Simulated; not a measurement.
Surface energy of the (10-13) surface of hcp Re in its 1x1 cell, outermost plane spacing 0.21 Å in the ideal cut, worked from total energies, which count from the potentials' own zero.

The numbers are results of PBE (plane waves to 420 eV, PAW), not measurements.

Model: 18-atom slab, 10.4 Å thick at the start (thin: gaps and levels are the slab's own), 14x5x1 mesh, Fermi-Dirac 0.1 eV, dipole correction, all atoms relaxed; held to the part of the start's symmetry that mesh and held atoms allow; no spin, no spin-orbit, no U.

```json
[
 {"quantity": "slab, Re18", "value": "-195615.6840 eV"},
 {"quantity": "bulk cell, Re2, on the slab's in-plane mesh", "value": "-21736.1539 eV"},
 {"quantity": "area of one face", "value": "23.567 Å²"}
]
```

**Question.** What surface energy follows, as the mean over the slab's two faces?

**Answer.** the slab holds N = 9 bulk cells, so E(slab) − N·E(bulk) = 9.701 eV. Divided by 2A = 47.13 Å² this is 205.8 meV/Å², and with 1 eV/Å² = 16.02 J/m², γ = 3.30 J/m².
